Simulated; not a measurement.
System: chalcopyrite LiInTe2. Method: LDA (PAW).

Run with plane-wave cutoff 520 eV, 8×8×8 k mesh, Fermi–Dirac smearing 0.01 eV, scalar-relativistic PAW data made under PBE.

Results at a series of volumes:

| V (Å³/atom) | E − E_lowest (meV/atom) | P (GPa) |
|---|---|---|
| 29.819 | 4.80 | 1.287 |
| 30.440 | 1.16 | 0.607 |
| 31.061 | 0.00 | -0.001 |
| 31.683 | 1.07 | -0.546 |
| 32.304 | 4.11 | -1.023 |

Q: Estimate the bulk modulus from the pressures at 30.440 and 31.683 Å³/atom, and compare it with a fit to all energies.

A: B = −V dP/dV. Between V = 30.440 and 31.683 Å³/atom, dP/dV = (-0.546 − (0.607))/(31.683 − 30.440) = -0.928 GPa per Å³/atom; at the midpoint 31.062 Å³/atom this gives B ≈ 28.8 GPa. The third-order Birch–Murnaghan fit gives V0 = 31.062 Å³/atom, B0 = 28.6 GPa, B′ = 4.8, which lies within 1 % of that estimate.

Shape and atoms are relaxed at each volume.

Note: the bulk modulus comes from volumes at which shape and atoms were relaxed.

Spin–orbit coupling is not included.
